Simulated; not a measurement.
Band offsets of GaN less AlN at a (001) junction, both in the zinc blende type (AlN and GaN held in this type, which need not be the stable form) on the lattice of AlN, plain interfaces, from a 11/7 superlattice relaxed at PBE. All levels use PBE geometries. HSE06 ran only on the bulk cells of AlN and strained GaN, on coarser meshes; the line-up across the junction is then PBE's.

Levels used, each named beside its values: PBE (plane waves to 420 eV, PAW); r2SCAN (plane waves to 500 eV, PAW); HSE06 (plane waves to 420 eV, PAW). Geometries and values that name no level are of the first. Scalar-relativistic, without spin–orbit coupling; PBE gaps are too small against experiment. Its k-point mesh 8×8×1, Fermi–Dirac width 0.01 eV. HSE06 ran on meshes of its own (6×6×5, 6×6×4); its edges and gaps are taken over the mesh and over extra points off it, mostly where PBE has its edges.

```tsv
level	valence offset (eV)	conduction offset (eV)	alignment
PBE	+0.88	-0.80	type I
r2SCAN	+0.94	-0.94	type I
HSE06 edges, PBE line-up	…	…	…
```

Task: Fill in the missing entries.

Result: 
- HSE06 edges, PBE line-up, valence offset (eV): +0.98
- HSE06 edges, PBE line-up, conduction offset (eV): -0.68
- HSE06 edges, PBE line-up, alignment: type I

Against the last row, PBE's valence offset differs by -0.10 eV and its conduction offset by -0.12 eV (PBE less that row).
